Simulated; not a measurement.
An input for MoSe2 on TaS2 (TaS2 trigonal-prismatic (1H); MoSe2 trigonal-prismatic (1H); facing atoms over hollows or bridges; layers strained to one cell):

Input:
```yaml
crystal:
  lattice:
    - [3.312845022, 0.0, 0.0]
    - [-1.656422511, 2.869007948, 0.0]
    - [0.0, 0.0, 27.58]
  atoms:
    - { symbol: S, position: [0.6666667, 0.3333333, 0.3263234] }
    - { symbol: Ta, position: [0.3333333, 0.6666667, 0.3832487] }
    - { symbol: S, position: [0.6666667, 0.3333333, 0.440174] }
    - { symbol: Se, position: [0.0, 0.0, 0.5525743] }
    - { symbol: Mo, position: [0.3333333, 0.6666667, 0.6131255] }
    - { symbol: Se, position: [0.0, 0.0, 0.6736766] }
  symmetry: { detect: true }
basis:
  ecutwfc: 420
  ecutrho_ratio: 4
  xc_grid: 2
kpoints:
  mp_grid: { grid: [15, 15, 1] }
hamiltonian:
  xc: pbe
  dispersion: none
  pseudopotentials: { kind: paw }
scf:
  n_extra_bands: 18
  occupations: { method: fermi_dirac, width: 0.05 }
output:
  forces: true
  eigenstates:
    kpoints:
      - [0.0, 0.0, 0]
      - [0.333333, 0.333333, 0]
      - [-0.5, 0.0, 0]
      - [0.166667, 0.166667, 0]
    e_range: [-3, 3.5]
    localisation: true
efield:
  axis: 3
  dipole_correction: true
relax:
  f_tol: 0.012
  max_steps: 80
```

Method: PBE (plane waves to 420 eV, PAW). No spin–orbit coupling; the runs are not spin-polarised. Its k-point mesh 15×15×1, Fermi–Dirac width 0.05 eV. A dipole correction is on.

Question: What does the end of the output print (band table and long remarks left out, numbers rounded to eight decimals)?

Answer: 
```
SCF converged after 8 iterations
Free energy (F): -27635.799927 eV
Harris-Foulkes:  -27635.799927 eV  (|F-HF|=1.65e-8)
Internal energy: -27635.779200 eV  (E = F + TS)
E sigma→0 (E₀):  -27635.789563 eV
Entropy (-TS):   -0.020727 eV (-3.455 meV/atom)
Fermi energy:    1.856037 eV
Dipole field:    D = 0.022688 V/Å  (p = 0.032868 e·Å, saw-weighted, corrected)
Work function:   Φ+ = 5.2818 eV   Φ− = 5.9075 eV
Levels:          The Fermi level and band energies are counted from a zero that moves with the ramp; work functions are not
--- Per-component energies (eV) ---
  E_band       = -1666.536494
  E_kinetic    = 1258.374638
  E_local      = -74878.254784  (includes V_loc(G=0)·N_el)
  E_nonlocal   = -976.811160
  E_hartree    = 36783.380421
  E_xc         = -805.413963
  E_vxc        = -805.361695  (∫ρ·V_xc dr)
  E_paw        = -16621.431717  (= ΣΔE_a)
  E_vpaw       = 170.354414  (= ΣTr[D̂ρ^β])
  E_aug_tail   = -0.000982  (compensation charges beyond the density's cutoff)
  E_efield     = 0.000373  (sawtooth field / dipole correction)
  E_vefield    = -1.624054  (∫n·V_field dr)
  E_ewald      = 27604.377974
  E_smearing   = -0.020727  (= −TS)
  E_closure    = 0.000000  (closes the sum)
  Σ components = -27635.799927   (vs F -27635.799927, Δ=0.00e0)
--- Forces (eV/Å), atoms counted from 1 ---
  atom   1  S      0.00000000     0.00000000    -0.00295229
  atom   2  Ta     0.00000000     0.00000000    -0.00097304
  atom   3  S      0.00000000     0.00000000     0.00334775
  atom   4  Se    0.00000000    0.00000000    -0.00003344
  atom   5  Mo     0.00000000     0.00000000     0.00181702
  atom   6  Se     0.00000000    0.00000000    -0.00121304
  max |Σ_I F_I| component: 7.04e-6 eV/Å
--- Relaxed structure (7 steps of the walk, 7 accepted, 0 SCFs on fresh bases) ---
  F+E_penalty+E_count = -27635.79992717 eV   max|allowed force component| = 3.349e-3 eV/Å
  atoms:
    - { symbol: S, position: [0.66666667, 0.33333333, 0.31144371] }
    - { symbol: Ta, position: [0.33333333, 0.66666667, 0.36839759] }
    - { symbol: S, position: [0.66666667, 0.33333333, 0.42538102] }
    - { symbol: Se, position: [0.0, 0.0, 0.56733474] }
    - { symbol: Mo, position: [0.33333333, 0.66666667, 0.62797012] }
    - { symbol: Se, position: [0.0, 0.0, 0.68859532] }
```

Cost: roughly 4 core-minutes.
